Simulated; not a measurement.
The parent structure is GaP in the zinc blende structure (space group F-43m, No. 216).

```xyz
2
Lattice="0.0000 2.7530 2.7530 2.7530 0.0000 2.7530 2.7530 2.7530 0.0000" Properties=species:S:1:pos:R:3 pbc="T T T"
Ga     0.0000     0.0000     0.0000
P      1.3765     1.3765     1.3765
```

Cartesian axes are those of the cell as printed.

Method: Kohn–Sham DFT with the PBE functional, run with PAW and 420 eV plane waves, no spin-orbit coupling.

For the base:

* **Gap character**: direct at Γ
* **Pressure**: 0.01 GPa
* **Valence-band top at Γ**: 0.00, 0.00, 0.00 eV

The change: tensile biaxial strain of 0.83 % in the plane normal to [111], as in epitaxy on a mismatched substrate; the out-of-plane cell vector and the atoms relax.

How does this affect the ratio −ε⊥/ε∥?

The ratio −ε⊥/ε∥ amounts to 0.40.

Predict the new gap character.

The gap character goes from direct at Γ to indirect, Γ → T.

How does this affect the pressure?

The pressure (mean of the normal stresses, compression positive) shrinks by 0.98 GPa, from 0.01 GPa to -0.97 GPa.

What happens to the valence-band top at Γ?

The valence-band top at Γ (three highest levels, from the VBM) becomes 0.00, -0.08, -0.08 eV (base: 0.00, 0.00, 0.00 eV).

Stability against distortions was not tested. The real GaP has an indirect gap at ambient pressure; PBE orders its close-lying valleys differently. k-point labels follow each cell's own Brillouin zone.
